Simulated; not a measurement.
## (Si,Ge,Sn) alloys, diamond start, 32-atom cells

Cells and atoms relaxed. Order is of the mixed sites (0 random, negative unlike neighbours favoured); cells of high symmetry are ordered arrangements. Sheared cells and those that changed their type are left out. Enthalpies are against end members in the diamond type. Gaps are read on a coarse k-mesh that can miss the band edges, so they are upper bounds to the PBE gap: pure Si in the same kind of cell gives 0.75 eV on a 3×3×3 mesh, which is too wide for PBE.

Level of theory: PBE (plane waves to 420 eV, PAW). Scalar-relativistic, without spin–orbit coupling.

```json
[
 {"site fractions": "(1) Si 0.250, Ge 0.312, Sn 0.438", "space group": "P1", "order in the first shell": "-0.01", "volume (Å³/atom)": "28.01", "mixing enthalpy (meV a site of the first mixed sublattice)": "93", "PBE gap (eV)": "0.00"},
 {"site fractions": "(2) Si 0.250, Ge 0.312, Sn 0.438", "space group": "P1", "order in the first shell": "+0.33", "volume (Å³/atom)": "27.84", "mixing enthalpy (meV a site of the first mixed sublattice)": "98", "PBE gap (eV)": "0.00"},
 {"site fractions": "(3) Si 0.250, Ge 0.312, Sn 0.438", "space group": "P1", "order in the first shell": "-0.40", "volume (Å³/atom)": "28.08", "mixing enthalpy (meV a site of the first mixed sublattice)": "89", "PBE gap (eV)": "0.01"},
 {"site fractions": "(4) Si 0.250, Ge 0.312, Sn 0.438", "space group": "P1", "order in the first shell": "-0.13", "volume (Å³/atom)": "27.99", "mixing enthalpy (meV a site of the first mixed sublattice)": "88", "PBE gap (eV)": "0.00"},
 {"site fractions": "(5) Si 0.250, Ge 0.375, Sn 0.375", "space group": "P1", "order in the first shell": "0.00", "volume (Å³/atom)": "27.18", "mixing enthalpy (meV a site of the first mixed sublattice)": "96", "PBE gap (eV)": "0.00"},
 {"site fractions": "(6) Si 0.469, Ge 0.406, Sn 0.125", "space group": "P1", "order in the first shell": "+0.01", "volume (Å³/atom)": "23.41", "mixing enthalpy (meV a site of the first mixed sublattice)": "58", "PBE gap (eV)": "0.21"},
 {"site fractions": "(7) Si 0.562, Ge 0.188, Sn 0.250", "space group": "P1", "order in the first shell": "-0.01", "volume (Å³/atom)": "24.43", "mixing enthalpy (meV a site of the first mixed sublattice)": "102", "PBE gap (eV)": "0.06"}
]
```
